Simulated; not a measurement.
Start of a relaxation of rock-salt TiC (1 1 1) on cubic SrTiO3 (1 1 1) (film strained to the substrate, started from cuts of the bulks and a machine-learned relaxation; slabs Sr6O18Ti5 and C12Ti12, which can lie off the formulas), prepared with a machine-learned potential:

```
CELL_PARAMETERS angstrom
      5.56747     0.00000    -0.05762
      2.78373     4.82157    -0.00109
     -0.49209    -1.86451    23.72995
ATOMIC_POSITIONS crystal
  Sr 0.55676 0.80256 0.05233
  O  0.09972 0.27163 0.03586
  O  0.04196 0.82842 0.01564
  O  0.56524 0.34167 0.03309
  Sr 0.23645 0.48298 0.13144
  Ti 0.89297 0.14734 0.07795
  O  0.72992 0.99142 0.12903
  O  0.75715 0.47901 0.13134
  O  0.23912 0.95877 0.13291
  Sr 0.90936 0.17987 0.22485
  Ti 0.57513 0.83027 0.18076
  O  0.43564 0.65399 0.22876
  O  0.41133 0.16881 0.23040
  O  0.92386 0.67458 0.22554
  Sr 0.57386 0.88651 0.32176
  Ti 0.23788 0.54192 0.27581
  O  0.06584 0.39686 0.32747
  O  0.06963 0.89004 0.31890
  O  0.57233 0.38525 0.32958
  Sr 0.24066 0.58759 0.41540
  Ti 0.90621 0.24482 0.37417
  O  0.77629 0.03875 0.42120
  O  0.76722 0.54329 0.43095
  O  0.27791 0.01875 0.41398
  Sr 0.90937 0.32167 0.52265
  Ti 0.55206 0.98105 0.46695
  O  0.44181 0.75812 0.55231
  O  0.34390 0.31711 0.49702
  O  0.83255 0.92822 0.55016
  C  0.46484 0.69163 0.60214
  C  0.79203 0.02594 0.60104
  C  0.12616 0.36559 0.61822
  C  0.46373 0.05895 0.70636
  C  0.78903 0.39555 0.70618
  C  0.12720 0.73321 0.70636
  C  0.45662 0.43110 0.80776
  C  0.79171 0.76317 0.80836
  C  0.12469 0.09737 0.80777
  C  0.45623 0.79839 0.91676
  C  0.78447 0.14037 0.90915
  C  0.12465 0.45583 0.90954
  Ti 0.46214 0.37603 0.65254
  Ti 0.79850 0.70780 0.65488
  Ti 0.12417 0.04888 0.65471
  Ti 0.45857 0.74530 0.75501
  Ti 0.78931 0.08113 0.75553
  Ti 0.12619 0.41199 0.75463
  Ti 0.45384 0.11265 0.85530
  Ti 0.78693 0.44755 0.85581
  Ti 0.12737 0.77932 0.85391
  Ti 0.44067 0.46885 0.95671
  Ti 0.81938 0.81609 0.94949
  Ti 0.10810 0.14761 0.95636
```

Level of theory: PBE (plane waves to 420 eV, PAW). Spin–orbit coupling is left out; the runs are not spin-polarised. Its k-point mesh 6×6×1, Fermi–Dirac width 0.05 eV.

Held fixed: cell quantities a, b, gamma; free forces relaxed under 0.04 eV/Å.

### Question
What does it relax into, and how much energy is released?

### Answer
The energy falls by 4.236 eV, and the end has space group P1.

```
CELL_PARAMETERS angstrom
      5.56510    -0.00007    -0.17224
      2.78128     4.82149    -0.11985
     -0.98026    -2.16692    23.74431
ATOMIC_POSITIONS crystal
  Sr 0.52774 0.80879 0.05710
  O  0.09448 0.21158 0.03185
  O  0.94430 0.81036 0.03230
  O  0.54305 0.36264 0.03182
  Sr 0.20006 0.51358 0.13227
  Ti 0.86319 0.15646 0.08421
  O  0.66560 0.05203 0.13314
  O  0.73891 0.50503 0.13215
  O  0.19591 0.97980 0.13428
  Sr 0.87593 0.22940 0.22911
  Ti 0.53959 0.87443 0.18692
  O  0.41223 0.69218 0.23057
  O  0.36270 0.21559 0.23239
  O  0.88770 0.73870 0.22624
  Sr 0.54462 0.95337 0.32784
  Ti 0.20536 0.59912 0.28031
  O  0.01295 0.47369 0.32561
  O  0.05073 0.95069 0.32173
  O  0.53216 0.43633 0.33144
  Sr 0.21017 0.67653 0.42199
  Ti 0.87622 0.32006 0.37596
  O  0.76550 0.12238 0.42534
  O  0.72587 0.64255 0.42736
  O  0.24127 0.14653 0.41554
  Sr 0.82009 0.43281 0.51747
  Ti 0.52790 0.06876 0.47133
  O  0.34253 0.92570 0.52181
  O  0.37557 0.40327 0.50607
  O  0.82306 0.90811 0.53982
  C  0.28486 0.02503 0.57480
  C  0.82874 0.89362 0.59431
  C  0.14599 0.27275 0.60415
  C  0.50379 0.96485 0.70298
  C  0.83309 0.30265 0.70158
  C  0.17985 0.63283 0.70185
  C  0.51241 0.35038 0.80746
  C  0.84672 0.68445 0.80722
  C  0.17884 0.01842 0.80742
  C  0.52162 0.73936 0.92116
  C  0.85300 0.06784 0.91096
  C  0.18607 0.40202 0.91192
  Ti 0.50157 0.24132 0.65709
  Ti 0.86826 0.61077 0.65731
  Ti 0.14322 0.96764 0.65743
  Ti 0.51114 0.65671 0.75510
  Ti 0.84153 0.99378 0.75803
  Ti 0.17676 0.32581 0.75834
  Ti 0.51634 0.03694 0.85594
  Ti 0.84564 0.37817 0.85589
  Ti 0.18558 0.70824 0.85569
  Ti 0.52368 0.39960 0.95395
  Ti 0.87856 0.75718 0.95424
  Ti 0.16598 0.11074 0.95397
```
